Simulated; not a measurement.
The program is run on V3S4 (P6_3/m, 14 atoms in the cell), and the run fails. The aim is a self-consistent single point with DFT, LDA (PW92), plane waves, default PAW files made with PBE.

Cell that was meant: a = 9.1645 Å, b = 9.1645 Å, c = 3.3203 Å, α = 90.00°, β = 90.00°, γ = 120.00°.

Part of the input:

Input:
```yaml
  spin_polarized: true
scf:
  occupations:
    method: fixed
output:
  forces: true
  eigenvalues: true
```

Output, abridged:

```
Error: inconsistent input (scf.occupations.method, magnetization): a σ = 0 step fill (method: fixed, or a smearing width below the step floor) with no hard lock on the total moment puts the same N_el/2 bands in each spin channel, which gives a total moment of zero, but the starting moments sum to +12.0000 μB; make the starting moments (crystal.atoms[].spin / magnetization.per_species / magnetization.initial_magnetization) sum to zero, or set magnetization.spin_locking.lock_magnetization: hard with an even integer magnetization.initial_magnetization, or use a smearing method with a finite width, such as fermi_dirac
```

### Question
Read the log: what does the program object to, and what is the fix?

### Answer
The fault is fixed occupations in a spin-polarised run with a free moment. Fixed occupations then fill the same number of bands in each spin channel, which gives a total moment of zero, but the starting moments sum to +12 μB. To fix it, use a smearing, lock the total moment, or make the starting moments sum to zero. The program stopped before any SCF iteration.

The sound input it was made from differs as follows (other fixes are possible):
```diff
-    method: fixed
+    method: fermi_dirac
+    width: 0.136
```

With that input, the run converged in 15 iterations: free energy E − TS (on the zero of these files) -24134.5887 eV; Fermi level (on the code's own zero) 9.85 eV; pressure -11.99 GPa; largest force (vector length) 0.814 eV/Å; size of the cell's spin moment 0.00 μB (DFT, LDA (PW92), plane waves, default PAW files made with PBE).

On the sound input: the starting cell comes from a database of published, mostly measured structures (it also holds non-ambient and calculated ones), without a prior relaxation at this level. Its lattice was rescaled by a random factor within 2.5 % of one. The starting moments vanished: the run ended non-magnetic, which need not be the lowest state. The program warned that a starting moment was not kept. With a pressure of about -12 GPa the cell is away from its equilibrium volume at this level. The program's pressure includes its estimate of the finite-basis (Pulay) stress. Without a gap this mesh is coarse (it stands for a supercell whose shortest vector is 17 Å).
